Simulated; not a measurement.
```yaml
crystal:
  lattice:
    - [2.64422, 0.00000, 0.00000]
    - [-1.32211, 2.28996, 0.00000]
    - [0.00000, 0.00000, 35.46081]
  atoms:
    - { symbol: Zn, position: [0.00000, 0.00000, 0.00094] }
    - { symbol: Zn, position: [0.33333, 0.66667, 0.07188] }
    - { symbol: Zn, position: [0.00000, 0.00000, 0.14286] }
    - { symbol: Zn, position: [0.33333, 0.66667, 0.21384] }
    - { symbol: Zn, position: [0.00000, 0.00000, 0.28477] }
    - { symbol: Zn, position: [0.33333, 0.66667, 0.35653] }
    - { symbol: Zn, position: [0.66667, 0.33333, 0.42918] }
    - { symbol: Zn, position: [0.00000, 0.00000, 0.50094] }
    - { symbol: Zn, position: [0.66667, 0.33333, 0.57188] }
    - { symbol: Zn, position: [0.00000, 0.00000, 0.64286] }
    - { symbol: Zn, position: [0.66667, 0.33333, 0.71384] }
    - { symbol: Zn, position: [0.00000, 0.00000, 0.78477] }
    - { symbol: Zn, position: [0.66667, 0.33333, 0.85653] }
    - { symbol: Zn, position: [0.33333, 0.66667, 0.92918] }
```

Level of theory: PBE (plane waves to 420 eV, PAW). Scalar-relativistic, without spin–orbit coupling. Its k-point mesh 27×27×3, Fermi–Dirac width 0.1 eV.

Question: This stack holds a planar fault. Which, and at what energy?

Answer: 2 × I2 fault in 2H of Zn, layers hhhhhcchhhhhcc; about 110 mJ/m² each.
